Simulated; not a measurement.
The starting structures come from a database of crystals and need not be the phases stable at ambient conditions.

 Where the default PAW files enter, the runs use the earlier of the program's two default sets.

**Evanescent states of ZnGeP₂ (I-42d, chalcopyrite, not sure to be the ambient phase, 8 atoms a cell, 19.9 Å³ an atom) along the normal of (100)**

These are PBEsol (plane waves, PAW) values and carry that method's errors.

No gap correction and no spin-orbit coupling.

Energies count from the valence-band top; κ is the least over a 6×4 mesh across the current.

```
E (eV)  κ (1/Å)  where
------  -------  -----
0.04      0.052      Γ
0.10      0.064      Γ
0.17      0.073      Γ
0.24      0.081      Γ
0.32        ___      Γ
0.39        ___      Γ
0.46        ___      Γ
0.53        ___      Γ
0.59        ___      Γ
0.67        ___      Γ
0.73        ___      Γ
0.81        ___      Γ
0.88      0.093      Γ
0.94      0.089      Γ
1.01      0.082  off Γ
1.08      0.046  off Γ
```

Task: Fill in the missing entries.

Result: 
- 0.32, κ (1/Å): 0.086
- 0.39, κ (1/Å): 0.091
- 0.46, κ (1/Å): 0.094
- 0.53, κ (1/Å): 0.096
- 0.59, κ (1/Å): 0.097
- 0.67, κ (1/Å): 0.097
- 0.73, κ (1/Å): 0.097
- 0.81, κ (1/Å): 0.095
